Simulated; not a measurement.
# AlB₂ (P6/mmm): band-structure transport figures

Consider the following.

```
CELL_PARAMETERS angstrom
      2.99735     0.00000     0.00000
     -1.49868     2.59578     0.00000
      0.00000     0.00000     3.27061
ATOMIC_POSITIONS crystal
  Al 0.00000 0.00000 0.00000
  B  0.66667 0.33333 0.50000
  B  0.33333 0.66667 0.50000
```

Computed with r2SCAN, rigid bands (plane waves, PAW, scalar-relativistic). Condition of this run: functional r2SCAN on the same cell. Geometry: cell and atoms relaxed with PBEsol.

```json
{
 "density of states at the Fermi level": "0.351 states/(eV·cell), both spins",
 "bare Sommerfeld coefficient": "0.28 mJ/(mol of atoms·K²)",
 "drude_plasma_energy": "8.4 (x), 8.4 (y), 10.5 (z) eV",
 "root-mean-square Fermi velocity": "1.5e6 m/s",
 "resistivity times τ": "6.9 (x), 6.9 (y), 4.4 (z) ×10⁻²² Ω·m·s"
}
```

A metal at this level (no band gap); rigid bands, thermally averaged at 300 K, both spins. Spin-orbit coupling is left out. τ is one relaxation time for all states.

Computed structure with no diffraction record at hand here (it may be known, metastable or hypothetical): AlB2 (P6/mmm).
